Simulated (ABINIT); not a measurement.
ABINIT 10.0.3, DFT, PBE, plane waves, JTH v2.0 PBE PAW: Ga2Pt (from the phase in space group 225, mp-22095), 3 atoms. Basis and mesh were picked for this test and aren't claimed converged.

```yaml
cell: 4.20, 4.20, 4.20 Å; 60, 60, 60°
task: scf
ecut: 15 Ha
pawecutdg: 30 Ha
nband: 24
k mesh (ngkpt): 8×8×8
shiftk: 0×0×0
nstep: 100
tolvrs: 1e-09
occopt: 3
tsmear: 0.005 Ha
prtwf: 0
prtden: 0
paral_kgb: 1
ranks over k-points and spins (np_spkpt): 2
ranks over bands (npband): 1
ranks over FFT planes (npfft): 1
bands a rank in one block (bandpp): 24
wfoptalg: 114
nline: 4 (default)
dielng: 1.07748 (default)
kptopt: 1 (default)
k-points after symmetry: 29
bands: 24
symmetry_operations: 48
```

Settings of this run: npulayit = 7, iscf = 17, diemix = 0.2, iprcel = 0, diemac = 1e+06; 2 ranks.

| iteration | deltaE (Ha) | residm | nres2 |
|---|---|---|---|
| 1 | -1.852E+02 | 1.232E-04 | 3.425E+00 |
| 2 | 5.492E-03 | 1.690E-06 | 1.587E+00 |
| 3 | 2.466E-03 | 3.540E-06 | 2.310E-01 |
| 4 | 4.470E-04 | 1.726E-06 | 1.769E-02 |
| 5 | 4.202E-05 | 2.527E-07 | 4.391E-03 |
| 6 | -1.180E-05 | 8.638E-08 | 2.411E-03 |
| 7 | -2.089E-06 | 1.876E-08 | 1.232E-04 |
| 8 | -8.614E-06 | 3.694E-09 | 4.565E-04 |
| 9 | 1.698E-06 | 1.536E-09 | 5.474E-05 |
| 10 | -6.133E-08 | 2.663E-09 | 3.033E-06 |
| 11 | -1.880E-07 | 3.139E-10 | 2.037E-06 |
| 12 | -1.262E-07 | 1.153E-09 | 1.190E-06 |
| 13 | -7.406E-08 | 3.125E-11 | 7.641E-07 |
| 14 | -5.063E-08 | 3.704E-11 | 4.917E-07 |
| 15 | -2.912E-08 | 1.586E-11 | 3.195E-07 |
| 16 | -1.956E-08 | 3.856E-11 | 2.068E-07 |
| 17 | -1.236E-08 | 2.192E-12 | 1.357E-07 |
| 18 | -8.220E-09 | 6.448E-12 | 8.519E-08 |
| 19 | -6.013E-09 | 1.858E-12 | 5.306E-08 |
| 20 | -3.244E-09 | 3.672E-12 | 3.405E-08 |
| 21 | -1.786E-09 | 2.387E-13 | 2.159E-08 |
| 22 | -1.337E-09 | 1.545E-12 | 1.388E-08 |
| 23 | -9.146E-10 | 1.061E-13 | 8.884E-09 |
| 24 | -5.734E-10 | 6.714E-13 | 5.731E-09 |
| 25 | -4.109E-10 | 7.977E-14 | 3.701E-09 |
| 26 | -2.057E-10 | 7.398E-14 | 2.415E-09 |
| 27 | -1.254E-10 | 1.044E-13 | 1.591E-09 |
| 28 | -9.547E-11 | 3.411E-14 | 1.055E-09 |
| 29 | -2.831E-11 | 5.574E-14 | 6.746E-10 |

It converged after 29 SCF iterations.

Problem. The cycle is slow. Which setting should be changed?

Solution. One answer among several that fit: diemix = 0.7 (default) (10 SCF iterations) or diemix = 1 (10 SCF iterations), all else kept. The first change moves the result by: energy under 0.001 meV/atom, pressure under 0.001 GPa. Counts are of single runs.
